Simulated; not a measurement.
Consider the energy of cell A over Sb (R-3m) and Si (Fd-3m). Reaction: Sb (R-3m) + 63 Si (Fd-3m) → cell A. Negative: the products are lower in energy. The value is per atom of the right-hand side.

Cell A: a cell of composition Si63Sb, 2.43 g/cm³, lattice held at the given values, so it may be under stress; spin state with PBE: no moments, k-point mesh 2×2×2.
```yaml
crystal:
  lattice:
    - [10.88740, 0.00000, 0.00000]
    - [0.00000, 10.88740, 0.00000]
    - [0.00000, 0.00000, 10.88740]
  atoms:
    - { symbol: Si, position: [0.00000, 0.00000, 0.00000] }
    - { symbol: Si, position: [0.87605, 0.62548, 0.12395] }
    - { symbol: Si, position: [0.00010, 0.75023, 0.24977] }
    - { symbol: Si, position: [0.87502, 0.87502, 0.87502] }
    - { symbol: Si, position: [0.24977, 0.99990, 0.24977] }
    - { symbol: Si, position: [0.12395, 0.62548, 0.87605] }
    - { symbol: Si, position: [0.24977, 0.75023, 0.00010] }
    - { symbol: Si, position: [0.12498, 0.87502, 0.12498] }
    - { symbol: Si, position: [0.00000, 0.00000, 0.50000] }
    - { symbol: Si, position: [0.87566, 0.62500, 0.62500] }
    - { symbol: Si, position: [0.99990, 0.75023, 0.75023] }
    - { symbol: Si, position: [0.87605, 0.87605, 0.37452] }
    - { symbol: Si, position: [0.24977, 0.00010, 0.75023] }
    - { symbol: Si, position: [0.12434, 0.62500, 0.37500] }
    - { symbol: Si, position: [0.24718, 0.75282, 0.49875] }
    - { symbol: Si, position: [0.12395, 0.87605, 0.62548] }
    - { symbol: Si, position: [0.00000, 0.50000, 0.00000] }
    - { symbol: Si, position: [0.87502, 0.12498, 0.12498] }
    - { symbol: Si, position: [0.99990, 0.24977, 0.24977] }
    - { symbol: Si, position: [0.87605, 0.37452, 0.87605] }
    - { symbol: Si, position: [0.24718, 0.50125, 0.24718] }
    - { symbol: Si, position: [0.12498, 0.12498, 0.87502] }
    - { symbol: Si, position: [0.24977, 0.24977, 0.99990] }
    - { symbol: Si, position: [0.12395, 0.37452, 0.12395] }
    - { symbol: Si, position: [0.00000, 0.50000, 0.50000] }
    - { symbol: Si, position: [0.87605, 0.12395, 0.62548] }
    - { symbol: Si, position: [0.00010, 0.24977, 0.75023] }
    - { symbol: Si, position: [0.87566, 0.37500, 0.37500] }
    - { symbol: Si, position: [0.24718, 0.49875, 0.75282] }
    - { symbol: Si, position: [0.12395, 0.12395, 0.37452] }
    - { symbol: Si, position: [0.24718, 0.24718, 0.50125] }
    - { symbol: Si, position: [0.12434, 0.37500, 0.62500] }
    - { symbol: Si, position: [0.50000, 0.00000, 0.00000] }
    - { symbol: Si, position: [0.37500, 0.62500, 0.12434] }
    - { symbol: Si, position: [0.49875, 0.75282, 0.24718] }
    - { symbol: Si, position: [0.37452, 0.87605, 0.87605] }
    - { symbol: Si, position: [0.75023, 0.00010, 0.24977] }
    - { symbol: Si, position: [0.62500, 0.62500, 0.87566] }
    - { symbol: Si, position: [0.75023, 0.75023, 0.99990] }
    - { symbol: Si, position: [0.62548, 0.87605, 0.12395] }
    - { symbol: Si, position: [0.50000, 0.00000, 0.50000] }
    - { symbol: Si, position: [0.36401, 0.63599, 0.63599] }
    - { symbol: Si, position: [0.50125, 0.75282, 0.75282] }
    - { symbol: Si, position: [0.37500, 0.87566, 0.37500] }
    - { symbol: Si, position: [0.75023, 0.99990, 0.75023] }
    - { symbol: Si, position: [0.63599, 0.63599, 0.36401] }
    - { symbol: Si, position: [0.75282, 0.75282, 0.50125] }
    - { symbol: Si, position: [0.62500, 0.87566, 0.62500] }
    - { symbol: Si, position: [0.50000, 0.50000, 0.00000] }
    - { symbol: Si, position: [0.37452, 0.12395, 0.12395] }
    - { symbol: Si, position: [0.50125, 0.24718, 0.24718] }
    - { symbol: Si, position: [0.37500, 0.37500, 0.87566] }
    - { symbol: Si, position: [0.75282, 0.49875, 0.24718] }
    - { symbol: Si, position: [0.62548, 0.12395, 0.87605] }
    - { symbol: Si, position: [0.75023, 0.24977, 0.00010] }
    - { symbol: Si, position: [0.62500, 0.37500, 0.12434] }
    - { symbol: Sb, position: [0.50000, 0.50000, 0.50000] }
    - { symbol: Si, position: [0.37500, 0.12434, 0.62500] }
    - { symbol: Si, position: [0.49875, 0.24718, 0.75282] }
    - { symbol: Si, position: [0.36401, 0.36401, 0.36401] }
    - { symbol: Si, position: [0.75282, 0.50125, 0.75282] }
    - { symbol: Si, position: [0.62500, 0.12434, 0.37500] }
    - { symbol: Si, position: [0.75282, 0.24718, 0.49875] }
    - { symbol: Si, position: [0.63599, 0.36401, 0.63599] }
```

Reference: Sb (R-3m), 2 atoms in the cell, k-point mesh 10×10×10 on the run's own vectors. Conventional cell: a = 4.3241 Å, b = 4.3241 Å, c = 11.0498 Å, α = 90.00°, β = 90.00°, γ = 120.00°.

Reference: Si (Fd-3m), 64 atoms in the cell, strained: lattice held at the given values, k-point mesh 2×2×2 on the run's own vectors. Conventional cell: a = b = c = 5.4437 Å, α = β = γ = 90.00°.

All numbers come from an electronic-structure code, plane waves with PAW, the program's default PAW set, cutoff 420 eV, 500 eV for r2SCAN. The structures are at rest with PBE+D3(BJ), within the held lattices; other levels are single points on them. Neutral cells; Fermi-Dirac smearing of at most 0.05 eV in the solids, energies taken to zero width. The lattices are those relaxed with PBE+D3(BJ) or held as stated, so at other levels the solids can be strained, which adds to the spread. Larger cells are relaxed from a start prepared with the learned potential CHGNet till forces fall under 0.03 eV/Å, which some starts already meet. A dispersion term (D3(BJ), or D4 for r2SCAN) was computed beside these levels and is taken off wherever the name lacks it. Static lattices, no vibrational contributions. No structure search was made; lower ones may exist. The runs are scalar-relativistic, without spin-orbit coupling. No correction for cell size. Cell A has symmetry P-43m within 0.02 Å and got no random move, so less symmetric positions, which may lie lower, weren't tried.

Problem. Predict the value from PBE+D3(BJ).

Solution. 13 meV/atom, for Sb (R-3m) + 63 Si (Fd-3m) → cell A.

Problem. How does the value move with the functional?

Solution. 
```json
[
 {"Functional": "PBE", "value (meV/atom)": "16", "less PBE+D3(BJ)": "3"},
 {"Functional": "r2SCAN", "value (meV/atom)": "15", "less PBE+D3(BJ)": "2"},
 {"Functional": "r2SCAN+D4", "value (meV/atom)": "14", "less PBE+D3(BJ)": "1"}
]
```

The levels shown span 3 meV/atom. This looks small only because the energy of one substitutional Sb is shared over 64 atoms: per Sb atom the spread is 64 times as large.
